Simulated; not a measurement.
Results of r²SCAN+rVV10 (PAW) for BaF2 (P6₃/mmc, No. 194, 6 atoms in the cell; start mp-8644; a measured phase of this formula has another space group).

Numerical settings: plane-wave cutoff 560 eV, 12×12×6 k mesh (along the axes of the cell as run), Fermi–Dirac smearing 0.01 eV, scalar-relativistic PAW data made under PBE.

Cell (relaxed at this level):

```yaml
crystal:
  lattice:
    - [4.38870, 0.00000, 0.00000]
    - [-2.19435, 3.80073, 0.00000]
    - [0.00000, 0.00000, 5.91247]
  atoms:
    - { symbol: Ba, position: [0.33333, 0.66667, 0.25000] }
    - { symbol: Ba, position: [0.66667, 0.33333, 0.75000] }
    - { symbol: F, position: [0.00000, 0.00000, 0.50000] }
    - { symbol: F, position: [0.00000, 0.00000, 0.00000] }
    - { symbol: F, position: [0.66667, 0.33333, 0.25000] }
    - { symbol: F, position: [0.33333, 0.66667, 0.75000] }
```

**Question.** Predict the band gap, smallest direct gap on the k points sampled and direct gap at Γ.

**Answer.** 
band gap: 6.55 eV
smallest direct gap on the k points sampled: 6.71 eV
direct gap at Γ: 7.26 eV

Spin–orbit coupling is not included.

The result took about 30 core-seconds (a rough figure).

A start named mp-… is a Materials Project structure, which need not be a measured phase.
